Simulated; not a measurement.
Formation energy of the localised charge states of V_B+O_N+O_N in zinc-blende BN (start: the B site; N 1.57 Å away; N 1.57 Å away; 64-site cell, 2×2×2 shifted sampling) against the Fermi level, B-rich (Δμ(B) = 0.00 eV, Δμ(N) = -2.35 eV, Δμ(O) = -3.95 eV, bounded by B2O3 (P3_121); only phases computed here count, gases as isolated molecules at 0 K). All values below come from PBE, PAW (plane waves to 420 eV).

Charges with a result: +1, 0, −1. Others weren't obtained, and one of them could lie lower, also by skipping a charge.

Cell and caveats: 64-site cell; 2×2×2 shifted k-points; host gap 4.46 eV; charged states image-corrected; not converged in cell size; flagged in the runs: a doubtful potential alignment, a strain field that reaches the edge of the cell.

| E_F − E_VBM (eV) | q = +1 | q = 0 | q = −1 |
|---|---|---|---|
| 0.00 | 3.80 | 3.97 | 5.60 |
| 0.56 | 4.36 | 3.97 | 5.05 |
| 1.12 | 4.92 | 3.97 | 4.49 |
| 1.67 | 5.47 | 3.97 | 3.93 |
| 2.23 | 6.03 | 3.97 | 3.37 |
| 2.79 | 6.59 | 3.97 | 2.82 |
| 3.35 | 7.15 | 3.97 | 2.26 |
| 3.90 | 7.70 | 3.97 | 1.70 |
| 4.46 | 8.26 | 3.97 | 1.14 |

Crossings of the lowest lines: (+1/0) at 0.17 eV; (0/−1) at 1.64 eV.
